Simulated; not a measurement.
# Response to strain in GeTe

The parent structure is GeTe (space group R3m, No. 160; layered).

```
GeTe
1.0
    2.09351     1.20869     3.68680
   -2.09351     1.20869     3.68680
    0.00000    -2.41737     3.68680
Ge Te
1 1
Direct
  0.23184   0.23184   0.23184
  0.76816   0.76816   0.76816
```

Cartesian axes are those of the cell as printed.

Strains are applied to the cell and any free atomic positions relax.

Method: r2SCAN (PAW; 500 eV plane waves; without spin-orbit coupling).

Task: Only one of these has no band gap. Which?
A) isotropic strain −1.34 %
B) uniaxial strain ε_yy = +1.34 %
C) isotropic strain −5.25 %

Result: C, isotropic strain −5.25 %. Computed: isotropic strain −5.25 %: zero; uniaxial strain ε_yy = +1.34 %: 0.57 eV; isotropic strain −1.34 %: 0.48 eV

The mesh was chosen for an insulator and is coarse for the gapless case. Spin-orbit coupling, missing from the scalar runs, can matter with Te. Whether these cells are dynamically stable was not tested. All final runs are without spin polarisation. No dispersion term is included, though the crystal is made of layers, chains or molecules, so its spacings can come out too wide. A zero or small gap of GeTe under isotropic strain −5.25 % can be the functional's error rather than a property of the material.
